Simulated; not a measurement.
The parent structure is TiTe2 in the CdI2 type structure (space group P-3m1, No. 164; a = 3.618 Å, c = 6.225 Å; layered, stacked along the Cartesian z axis).

Structures relaxed with DFT with PBEsol-D3(BJ), PAW potentials and a 420 eV plane-wave cutoff, scalar-relativistic without spin-orbit coupling.

Base:

Simulated powder pattern, Cu Kα1, λ = 1.54056 Å (kinematic, ideal powder, no thermal factors, no anomalous dispersion; the 14 strongest lines at most, above 2 %, up to 2θ = 90°):

```json
[
 {"2θ (°)": "28.46", "I/Imax (%)": "7.8", "hkl": "(100)"},
 {"2θ (°)": "28.66", "I/Imax (%)": "15", "hkl": "(002)"},
 {"2θ (°)": "31.95", "I/Imax (%)": "100", "hkl": "(011)"},
 {"2θ (°)": "40.83", "I/Imax (%)": "33", "hkl": "(102)"},
 {"2θ (°)": "50.41", "I/Imax (%)": "24", "hkl": "(110)"},
 {"2θ (°)": "52.88", "I/Imax (%)": "17", "hkl": "(013)"},
 {"2θ (°)": "59.01", "I/Imax (%)": "12", "hkl": "(112)"},
 {"2θ (°)": "60.93", "I/Imax (%)": "15", "hkl": "(201)"},
 {"2θ (°)": "66.80", "I/Imax (%)": "7.3", "hkl": "(022)"},
 {"2θ (°)": "68.79", "I/Imax (%)": "6.1", "hkl": "(113)"},
 {"2θ (°)": "76.07", "I/Imax (%)": "5.6", "hkl": "(203)"},
 {"2θ (°)": "81.53", "I/Imax (%)": "7.3", "hkl": "(114)"},
 {"2θ (°)": "82.93", "I/Imax (%)": "13", "hkl": "(121)"},
 {"2θ (°)": "88.21", "I/Imax (%)": "7.0", "hkl": "(212)"}
]
```

Perturbation: Sb takes the place of Te on all its sites; the structure is relaxed again.

Problem. Where do the lines fall after the change?

Solution. 
Simulated powder pattern, Cu Kα1, λ = 1.54056 Å (kinematic, ideal powder, no thermal factors, no anomalous dispersion; the 14 strongest lines at most, above 2 %, up to 2θ = 90°):

```json
[
 {"2θ (°)": "13.57", "I/Imax (%)": "3.1", "hkl": "(001)"},
 {"2θ (°)": "27.33", "I/Imax (%)": "12", "hkl": "(002)"},
 {"2θ (°)": "31.01", "I/Imax (%)": "7.3", "hkl": "(100)"},
 {"2θ (°)": "33.98", "I/Imax (%)": "100", "hkl": "(011)"},
 {"2θ (°)": "41.51", "I/Imax (%)": "13", "hkl": "(003)"},
 {"2θ (°)": "41.80", "I/Imax (%)": "45", "hkl": "(102)"},
 {"2θ (°)": "52.70", "I/Imax (%)": "9.2", "hkl": "(013)"},
 {"2θ (°)": "55.16", "I/Imax (%)": "22", "hkl": "(110)"},
 {"2θ (°)": "62.63", "I/Imax (%)": "7.3", "hkl": "(112)"},
 {"2θ (°)": "65.75", "I/Imax (%)": "13", "hkl": "(014)"},
 {"2θ (°)": "66.39", "I/Imax (%)": "14", "hkl": "(201)"},
 {"2θ (°)": "71.33", "I/Imax (%)": "15", "hkl": "(113)"},
 {"2θ (°)": "71.53", "I/Imax (%)": "8.6", "hkl": "(022)"},
 {"2θ (°)": "80.82", "I/Imax (%)": "4.6", "hkl": "(105)"}
]
```

The indices refer to each structure's own conventional cell; one index is shown for lines that coincide.

No phonon test of stability was made. As relaxed here, TiSb2 is a hypothetical phase, not in the database extracts checked. The final runs are not spin-polarised. TiSb2 has a high density of states at the Fermi level and may be magnetic at this level.
